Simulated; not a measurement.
Step 1 of the relaxation of O vacancy + O vacancy in monoclinic HfO2, charge +1: positions (Å) and forces (eV/Å). These are PBE, PAW (plane waves to 420 eV) values and carry that method's errors. 2×2×2 shifted k-points, spin-polarised from a moment of 1 μB. The relaxation began from the geometry relaxed at the charge before, with small random moves.

```
94
Lattice="10.3230 0.0000 0.0034 0.0000 10.4240 0.0000 -1.8001 0.0000 10.5525" Properties=species:S:1:pos:R:3:forces:R:3 pbc="T T T"
Hf     1.2401     0.2084     1.1042   -0.4088    0.0879   -0.0127
Hf     0.8968     2.4754     3.6479   -1.1913   -0.6852    1.3838
Hf     3.5068     2.8253     1.5138   -0.1338    0.0009    0.0069
Hf     3.0393     5.0205     4.1796   -0.0610   -0.0395    0.0122
O     -0.0296     1.6041     2.0110    0.1028   -0.1964   -0.9252
O      1.4587     3.9089     5.1496    0.0802    0.0184    0.1008
O      1.8746     3.9278     2.5107    0.2757    0.3676   -0.3567
O      2.4023     1.2708     2.7471    0.2635   -0.1607   -0.1328
O      2.8142     1.3345     0.1180    0.0682    0.0099    0.0830
O      4.2199     3.5026     3.4309   -0.0178    0.0008   -0.0344
O      4.6968     4.3132     0.7830   -0.0391   -0.0348    0.0043
Hf     0.4531     0.2004     6.4073   -1.7375   -0.2615   -0.7294
Hf    -0.1136     2.3863     9.0122   -0.2283   -0.1181   -0.3009
Hf     2.5587     2.8603     6.8219   -0.2293   -0.2716   -0.1247
Hf     2.1199     4.9967     9.4543   -0.1336    0.0663   -0.1981
O     -1.3497     0.9477     9.8033    0.1226    0.1183    0.1445
O     -0.8733     1.6370     7.0603    0.0998    0.3173    0.6703
O      0.5390     3.8796    10.4283    0.0999   -0.0530   -0.0057
O      0.9839     3.9633     7.7832    0.0065    0.0871    0.0526
O      1.4757     1.3204     8.0351    0.3537   -0.2060    0.4393
O      1.7554     1.3286     5.3583    0.9785    0.6800   -0.3834
O      3.3302     3.5248     8.6863    0.0623    0.0117    0.1338
O      3.7773     4.3154     6.0714    0.1201    0.0971   -0.0443
Hf     1.2314     5.4628     1.0842   -0.1494   -0.0435    0.0347
Hf     0.8051     7.6165     3.7476   -0.9081   -0.1746   -0.0733
Hf     3.4826     8.0306     1.5364    0.0440   -0.0741   -0.0181
Hf     3.0476    10.1773     4.1545   -0.2380    0.1014    0.1631
O     -0.4087     6.0951     4.4551    0.1517    0.0224    0.0292
O      0.0182     6.9165     1.8494    0.1254   -0.0594   -0.0873
O      1.4115     9.0759     5.1557    0.5225    0.1900    0.1759
O      1.9093     9.1454     2.5199    0.0897    0.0406   -0.0978
O      2.3700     6.4684     2.7477    0.0799    0.0316   -0.0430
O      2.8167     6.5601     0.1100    0.0643   -0.0177    0.0877
O      4.2599     8.7151     3.4351   -0.1521    0.0367   -0.0317
O      4.6775     9.5220     0.7906    0.0517    0.0260    0.0178
Hf     0.3367     5.4502     6.3584   -0.3808    0.2202   -0.0156
Hf    -0.1102     7.6191     9.0033   -0.4007    0.3259   -0.5187
Hf     2.5953     8.0325     6.8096   -0.1497   -0.0054    0.1067
Hf     2.1359    10.2072     9.4676   -0.2986    0.0842   -0.3214
O     -1.3357     6.1484     9.7411   -0.0785   -0.0642    0.0887
O     -0.8943     7.0033     7.0486    0.6673   -0.4500    0.2994
O      0.5376     9.0830    10.4140    0.0073    0.0950    0.2771
O      1.0102     9.1652     7.8153    0.1363   -0.0255   -0.1409
O      1.4508     6.5013     8.0308   -0.0199   -0.1207    0.0227
O      1.9308     6.5784     5.3914    0.1216   -0.1742   -0.0231
O      3.3192     8.7088     8.7086    0.2177    0.0100    0.1580
O      3.7768     9.5307     6.0599   -0.0468   -0.0174   -0.0020
Hf     6.3928     0.2182     1.0799    0.2536   -0.1676    0.3090
Hf     5.9280     2.3987     3.7415    0.4169   -0.2422    0.1467
Hf     8.6392     2.8065     1.5547    0.1002   -0.0886    0.3574
Hf     8.1938     4.9738     4.1796    0.2217    0.0662    0.1090
O      4.7452     0.8884     4.4887    0.0083    0.1133   -0.1177
O      5.2083     1.7190     1.8301   -0.0281   -0.0035   -0.0062
O      6.6053     3.8494     5.1637   -0.1503    0.1402   -0.1672
O      7.0831     3.9291     2.5142   -0.2116    0.0087   -0.0642
O      7.5405     1.2235     2.7417   -0.3984    0.5630   -0.1652
O      7.9893     1.3420     0.1246   -0.1112    0.0818    0.0479
O      9.3708     3.4337     3.5276    0.2265   -0.0941   -0.5079
O      9.8618     4.2737     0.8030    0.1065    0.0684    0.0181
Hf     5.4789     0.2465     6.3987    0.7331   -0.0796   -0.1746
Hf     5.0385     2.3928     9.0172    0.3001    0.1129   -0.2926
Hf     7.7846     2.8192     6.7934   -0.0752   -0.2728    0.0689
Hf     7.2903     4.9683     9.4693    0.1191   -0.1400   -0.2105
O      3.8425     0.9043     9.7519    0.0035   -0.0389    0.0762
O      4.2634     1.7065     7.1054   -0.0724    0.0979    0.1291
O      5.7100     3.8739    10.4367   -0.1161   -0.0412   -0.0283
O      6.1668     3.9515     7.8008   -0.1248    0.0756    0.0409
O      6.6153     1.2774     8.0276   -0.1555    0.0116    0.1888
O      7.1213     1.3405     5.4138   -0.5050   -0.2225   -0.4557
O      8.5056     3.5088     8.6982    0.0840   -0.0057    0.0792
O      8.9461     4.3350     6.0907    0.0852    0.1819   -0.0033
Hf     6.4062     5.4268     1.0909    0.1429    0.0600    0.1805
Hf     5.9677     7.5722     3.7224    0.3540    0.2356    0.3535
Hf     8.6373     8.0358     1.5275    0.2051    0.0948    0.5321
Hf     8.1322    10.2183     4.1027    0.9979    0.0036    1.5535
O      4.7424     6.1075     4.4793   -0.0229   -0.0477    0.0541
O      5.1968     6.9086     1.8610   -0.0893   -0.0893   -0.2383
O      6.7618     9.0783     5.1855   -0.4038   -0.2749    0.1668
O      7.0376     9.1151     2.5380   -0.2019    0.0734   -0.8098
O      7.5419     6.4696     2.7689   -0.0270   -0.1467   -0.1919
O      7.9884     6.5559     0.1181   -0.0946   -0.0808   -0.0288
O      9.4090     8.7583     3.4608    0.0504   -0.1913   -0.4679
O      9.8732     9.4715     0.7465    0.0930    0.1335    0.0839
Hf     5.4845     5.4066     6.3777    0.1773   -0.1883   -0.0895
Hf     5.0239     7.6084     9.0380    0.0798    0.0493   -0.2150
Hf     7.6259     7.9085     6.8811    0.8219    1.4900   -0.8140
Hf     7.2848    10.2215     9.4461    0.2143   -0.0747   -0.2965
O      3.8352     6.1142     9.7585    0.0069    0.0097    0.0692
O      4.3096     6.9157     7.1188   -0.0341    0.0903    0.0845
O      5.7100     9.0934    10.4352   -0.1678   -0.0016   -0.0049
O      6.1337     9.1548     7.7949   -0.4192    0.0174    0.1776
O      6.6528     6.4914     8.0345   -0.3164   -0.3389    0.4199
O      7.0771     6.5159     5.3934   -0.2737   -0.1845   -0.0565
O      8.5401     8.8678     8.5728    0.2873   -0.5576    0.2884
```

The cell's energy here lies 0.63 eV above the relaxed end, reached after 6 steps.
